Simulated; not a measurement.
zinc blende GaSb, (001) cell, strained to InSb +3.0% (held in plane at the lattice of InSb strained by +3 %): strain +10.07 and +10.07 % in plane, -9.64 % along the normal after relaxing.

```
CELL_PARAMETERS angstrom
      4.83736     0.00000     0.00000
      0.00000     4.83736     0.00000
      0.00000     0.00000     5.61619
ATOMIC_POSITIONS crystal
  Ga 0.00000 0.00000 0.00000
  Sb 0.50000 0.00000 0.25000
  Ga 0.50000 0.50000 0.50000
  Sb 0.00000 0.50000 0.75000
```

Methods: PBE (plane waves to 420 eV, PAW); r2SCAN (plane waves to 500 eV, PAW); HSE06 (plane waves to 420 eV, PAW). Geometries and values that name no level are of the first. No spin–orbit coupling; with elements this heavy it can move edges by tenths of an eV. Its k-point mesh 7×7×6, Fermi–Dirac width 0.01 eV. HSE06 ran on meshes of its own (4×4×4); its edges and gaps are taken over the mesh and over extra points off it, mostly where PBE has its edges.

All levels ran on one geometry.

```tsv
level	mesh	gap (eV)	valence edge over the mean potential (eV)	conduction edge (eV)
PBE	7×7×6	closed, bands overlapping by 0.4	–	–
r2SCAN	7×7×6	closed, bands overlapping by 0.2	–	–
HSE06	4×4×4	___	–	–
```

Question: What belongs in the gaps?

Answer: 
- HSE06, gap (eV): under 0.05
